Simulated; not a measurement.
Structure of molten Si$_{18}$K$_{12}$O$_{42}$ (periodic cell): The frame is taken from the liquid, at a set temperature of 1700 K (mean kinetic temperature of the stretch 1632 K), run with the CHGNet potential and a short-range wall. O atoms were pushed apart under 1.9 Å during the dynamics, to hinder bonds among them. The volume is set by the preparation, not predicted. It is a model cell: composition and starting density were chosen by hand, and all elements were melted together. The stretch lasted under a few ps.

```
CELL_PARAMETERS angstrom
     10.54489     0.00000     0.00000
      0.00000    10.54489     0.00000
      0.00000     0.00000    10.54489
ATOMIC_POSITIONS crystal
  Si 0.08957 0.50028 0.57145
  Si 0.81101 0.41418 0.68955
  Si 0.23592 0.28907 0.46268
  Si 0.36055 0.73620 0.22052
  Si 0.18589 0.55284 0.84620
  Si 0.97722 0.63907 0.43047
  Si 0.60496 0.75687 0.70203
  Si 0.72510 0.57037 0.52373
  Si 0.77941 0.17392 0.52711
  Si 0.38386 0.41485 0.24541
  Si 0.60186 0.03181 0.70895
  Si 0.01351 0.06886 0.38584
  Si 0.67258 0.36612 0.29775
  Si 0.26952 0.78924 0.99847
  Si 0.08573 0.82801 0.23093
  Si 0.88645 0.03407 0.13199
  Si 0.29217 0.37868 0.95779
  Si 0.35002 0.87756 0.76999
  K  0.69428 0.89489 0.41286
  K  0.54258 0.18912 0.03822
  K  0.61035 0.54886 0.01643
  K  0.61760 0.90007 0.01920
  K  0.48075 0.29618 0.67619
  K  0.09794 0.23710 0.75470
  K  0.77983 0.22596 0.92660
  K  0.20133 0.11434 0.09634
  K  0.27491 0.94754 0.47834
  K  0.39355 0.60544 0.51738
  K  0.97115 0.82157 0.70673
  K  0.96793 0.42862 0.14051
  O  0.65956 0.09530 0.55958
  O  0.68653 0.45194 0.60915
  O  0.11169 0.17472 0.45832
  O  0.33499 0.49103 0.85399
  O  0.07132 0.92108 0.36956
  O  0.18914 0.69841 0.88047
  O  0.84285 0.66692 0.50000
  O  0.24407 0.33679 0.30807
  O  0.37467 0.56457 0.26974
  O  0.34449 0.67464 0.07419
  O  0.15562 0.44882 0.98244
  O  0.64415 0.09051 0.84012
  O  0.94810 0.89513 0.16192
  O  0.28254 0.23939 0.90797
  O  0.68405 0.89502 0.68768
  O  0.05183 0.50017 0.40936
  O  0.34962 0.91403 0.94224
  O  0.23739 0.78969 0.29807
  O  0.71715 0.25847 0.39730
  O  0.52186 0.36508 0.28236
  O  0.59962 0.66552 0.57735
  O  0.48596 0.81929 0.21319
  O  0.20296 0.88629 0.72428
  O  0.94905 0.11031 0.02190
  O  0.98120 0.70993 0.29312
  O  0.87909 0.07879 0.46701
  O  0.44669 0.00955 0.72003
  O  0.72763 0.02400 0.15514
  O  0.13814 0.85090 0.07964
  O  0.68133 0.52250 0.39874
  O  0.10499 0.51882 0.72876
  O  0.06837 0.66379 0.54313
  O  0.38027 0.35782 0.09871
  O  0.79652 0.44739 0.82886
  O  0.44189 0.76668 0.70056
  O  0.99094 0.12167 0.25014
  O  0.92822 0.46118 0.60319
  O  0.83336 0.25882 0.65732
  O  0.72379 0.38501 0.15367
  O  0.20667 0.40522 0.57552
  O  0.36479 0.22842 0.52728
  O  0.66871 0.69719 0.83313
```

All values below come from PBE, scalar-relativistic without spin-orbit coupling (plane waves to 420 eV, PAW). Sampling: the zone centre alone; Fermi-Dirac width 0.1 eV; no spin polarisation.

**Question.** What static pressure (without the ions' kinetic part) does the frame have on this sampling and cutoff?

**Answer.** 1.59 GPa

**Question.** Which atoms bear the largest forces, and how large is the r.m.s. force component?

**Answer.** O60 (9.14 eV/Å along [-0.15, -0.41, -0.90]), O62 (5.46 eV/Å along [0.66, 0.27, 0.70]), Si1 (5.42 eV/Å along [-0.93, 0.37, -0.09]), O31 (5.40 eV/Å along [-0.71, -0.32, 0.63]), Si9 (4.88 eV/Å along [0.11, 0.98, -0.14]), O71 (4.75 eV/Å along [-0.72, -0.03, -0.69]), Si7 (4.73 eV/Å along [0.25, -0.34, 0.91]), Si6 (4.27 eV/Å along [0.13, -0.18, -0.98]). The r.m.s. component is 1.67 eV/Å.
